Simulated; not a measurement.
A set of cells, compared by their work function (top / bottom face where they differ).

Cell A: a slab of Fe (bcc, Im-3m) cut along (100), 14 atoms, square cell of 4.00 Å (16.0 Å²), symmetry P4/mmm within 0.02 Å, 8.5 Å thick under 16 Å of vacuum, in-plane vectors held at the crystal's; planes from bottom to top: Fe2 × 7; all atoms within 0.5 Å of the crystal's sites, in a cell too small to show a reconstruction; spin state with PBE: parallel moments, net moment 34.8 μB a cell, k-point mesh 12×12×1.
```
CELL_PARAMETERS angstrom
      4.00483     0.00000     0.00000
      0.00000     4.00483     0.00000
      0.00000     0.00000    24.49552
ATOMIC_POSITIONS crystal
  Fe 0.00000 0.00000 0.32646
  Fe 0.50000 0.00000 0.38302
  Fe 0.00000 0.00000 0.44230
  Fe 0.50000 0.00000 0.50000
  Fe 0.00000 0.00000 0.55770
  Fe 0.50000 0.00000 0.61698
  Fe 0.00000 0.00000 0.67354
  Fe 0.50000 0.50000 0.32646
  Fe 0.00000 0.50000 0.38302
  Fe 0.50000 0.50000 0.44230
  Fe 0.00000 0.50000 0.50000
  Fe 0.50000 0.50000 0.55770
  Fe 0.00000 0.50000 0.61698
  Fe 0.50000 0.50000 0.67354
```

Cell B: a slab of Fe (bcc, Im-3m) cut along (100), 16 atoms, square cell of 4.00 Å (16.0 Å²), symmetry P4mm within 0.02 Å, 10.4 Å thick under 16 Å of vacuum, in-plane vectors held at the crystal's; planes from bottom to top: Fe2 × 7 | C | O; added, foreign or displaced atoms, above the top plane: CO bound through C to 5 Fe at 2.09–2.12 Å; spin state with PBE: parallel moments, net moment 33.2 μB a cell, k-point mesh 12×12×1.
```
CELL_PARAMETERS angstrom
      4.00483     0.00000     0.00000
      0.00000     4.00483     0.00000
      0.00000     0.00000    26.73698
ATOMIC_POSITIONS crystal
  Fe 0.00000 0.00000 0.30061
  Fe 0.50000 0.00000 0.35251
  Fe 0.00000 0.00000 0.40684
  Fe 0.50000 0.00000 0.45988
  Fe 0.00000 0.00000 0.51253
  Fe 0.50000 0.00000 0.56682
  Fe 0.00000 0.00000 0.61838
  Fe 0.50000 0.50000 0.30061
  Fe 0.00000 0.50000 0.35254
  Fe 0.50000 0.50000 0.40684
  Fe 0.00000 0.50000 0.45987
  Fe 0.50000 0.50000 0.51253
  Fe 0.00000 0.50000 0.56573
  Fe 0.50000 0.50000 0.61838
  C  0.50000 0.00000 0.64486
  O  0.50000 0.00000 0.69127
```

Cell C: a slab of Fe (bcc, Im-3m) cut along (100), 16 atoms, square cell of 4.00 Å (16.0 Å²), symmetry Cm within 0.02 Å, 10.0 Å thick under 16 Å of vacuum, in-plane vectors held at the crystal's; planes from bottom to top: Fe2 × 7 | C | O; added, foreign or displaced atoms, above the top plane: CO bound through C to 5 Fe at 1.97–2.19 Å; spin state with PBE: parallel moments, net moment 32.9 μB a cell, k-point mesh 12×12×1.
```xyz
16
Lattice="4.0048 0.0000 0.0000 0.0000 4.0048 0.0000 0.0000 0.0000 25.9385" Properties=species:S:1:pos:R:3 pbc="T T T"
Fe     0.0021    -0.0047     7.9842
Fe     2.0056    -0.0032     9.3726
Fe     0.0043    -0.0027    10.8276
Fe     2.0070    -0.0045    12.2392
Fe     0.0011    -0.0080    13.6606
Fe     2.0072    -0.0048    15.0641
Fe     0.0588     0.0048    16.5492
Fe     2.0071     2.0003     7.9842
Fe     0.0042     1.9982     9.3738
Fe     2.0051     1.9981    10.8276
Fe     0.0040     1.9984    12.2491
Fe     2.0104     2.0013    13.6606
Fe     0.0068     1.9956    15.0884
Fe     1.9977     1.9436    16.5492
C      1.9471     0.0553    17.1169
O      2.6633     3.3439    17.9558
```

Computed with an electronic-structure code (plane waves, PAW), the program's default PAW set, cutoff 420 eV. The structures are at rest with PBE, within the held lattices. Neutral cells; Fermi-Dirac smearing of at most 0.10 eV in the solids, energies taken to zero width. The structures are the rest points that the relaxations reached, not proven lowest. No Hubbard U is applied. Spin states are those reached from the starting moments, not proven ground states. Values are for these cell sizes. A dispersion term ran beside these levels; it doesn't touch the electrons. Vacuum level less Fermi level; the slabs are metallic.

Problem. Predict the work function (top / bottom face where they differ) (eV) of each cell with PBE.

Solution. 
```json
[
 {"cell": "A", "PBE": "3.90"},
 {"cell": "B", "PBE": "6.19 / 3.90"},
 {"cell": "C", "PBE": "5.45 / 3.91"}
]
```

With PBE the top face's value is lowest for A and highest for B.

The program is a first-principles code.
